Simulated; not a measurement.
Input and output of a self-consistent single point for a (001) slab of Hf (cut from a parent of space group no. 194; 4 atoms in the cell) (unnamed code).

Method: PBE (plane waves, PAW; the unnamed code).

```
Hf
1.0
    3.20595     0.00000     0.00000
   -1.60298     2.77643     0.00000
    0.00000     0.00000    21.61289
Hf
4
Direct
  0.66667   0.33333   0.32388
  0.33333   0.66667   0.44129
  0.66667   0.33333   0.55870
  0.33333   0.66667   0.67612
```

Reference input (self-consistent single point, DFT, PBE, plane waves, default PAW files): basis.ecutwfc = 420 eV; kpoints.mp_grid.grid = 11 11 1; hamiltonian.xc = pbe; hamiltonian.pseudopotentials = {kind: paw} (the program's default PAW files); scf.occupations.method = fermi_dirac; scf.occupations.width = 0.1 eV. This run's input differs from it in these lines:

Unnamed-code input:
```diff
@@ -15,3 +15,3 @@
   mp_grid:
-    grid: [11, 11, 1]
+    grid: [7, 7, 1]
 hamiltonian:
```

Log, with long lists cut:

```
SCF iter   1: F=—  HF=-62883.528474 eV  |F-HF|=—  |Δ(HF+E_count)|=         —  Δρ=6.78e-3  dr2=1.86e0  ethr=1.77e-3  ⟨swp⟩=5.2  Hψ=1625  notcnv=0
all-band conjugate gradients solve this SCF's bands
preconditioner: auto → LDOS
SCF iter   2: F=—  HF=-62883.480810 eV  |F-HF|=—  |Δ(HF+E_count)|=   4.77e-2  Δρ=2.23e-3  dr2=6.73e-2  ethr=1.77e-3  ⟨swp⟩=2.0  Hψ=647  notcnv=0  defer=2
   [... lines left out ...]
SCF iter   6: F=—  HF=-62883.477583 eV  |F-HF|=—  |Δ(HF+E_count)|=   8.23e-5  Δρ=4.57e-5  dr2=6.09e-6  ethr=2.50e-8  ⟨swp⟩=2.1  Hψ=950  notcnv=0  defer=2
SCF iter   7: F=—  HF=-62883.477587 eV  |F-HF|=—  |Δ(HF+E_count)|=   3.35e-6  Δρ=1.56e-5  dr2=4.24e-7  ethr=5.85e-9  ⟨swp⟩=2.2  Hψ=978  notcnv=0  defer=2
SCF iter   8: F=—  HF=-62883.477587 eV  |F-HF|=—  |Δ(HF+E_count)|=   8.82e-7  Δρ=6.75e-6  dr2=1.83e-7  ethr=9.62e-11  ⟨swp⟩=10.1  Hψ=2739  notcnv=0
SCF iter   9: F=-62883.477588 eV  HF=-62883.477588 eV  |F-HF|=8.50e-9  |Δ(HF+E_count)|=   8.13e-8  Δρ=2.28e-6  dr2=1.20e-8  ethr=9.62e-11  ⟨swp⟩=5.6  Hψ=1921  notcnv=0
SCF 1 converged in 9 iterations: F = -62883.477588 eV  dr2 = 1.20e-8
Free energy (F): -62883.477588 eV
Internal energy: -62883.269687 eV  (E = F + TS)
E sigma→0 (E₀):  -62883.373637 eV
Entropy (-TS):   -0.207900 eV (-51.975 meV/atom)
Fermi energy:    7.059873 eV
--- Forces (eV/Å), atoms counted from 1 ---
  atom   1  Hf    -0.00000000     0.00000000     0.61664455
  atom   2  Hf    -0.00000000    -0.00000000    -0.85625737
  atom   3  Hf     0.00000000     0.00000000     0.85625737
  atom   4  Hf    -0.00000000    -0.00000000    -0.61664455
--- Stress (GPa, compression-positive) ---
       -1.674625       0.000000       0.000000
        0.000000      -1.674625      -0.000000
        0.000000      -0.000000      -2.100283
  P = ⅓ Tr σ = -1.8165 GPa (-18.165 kbar)
  The stress holds the Pulay correction. Without it, at fixed plane waves, as pw.x and ABINIT print it: P = -1.8368 GPa
```

The run converged in 9 iterations. Against the reference run the free energy rises by 4.5 meV/atom and the largest force goes from 0.828 to 0.856 eV/Å.

The starting cell has typed, rounded lattice constants, without a prior relaxation at this level. The slab is cut from that crystal, and its faces are unrelaxed. Its lattice was rescaled by up to half a per cent. Spin-orbit coupling is off.
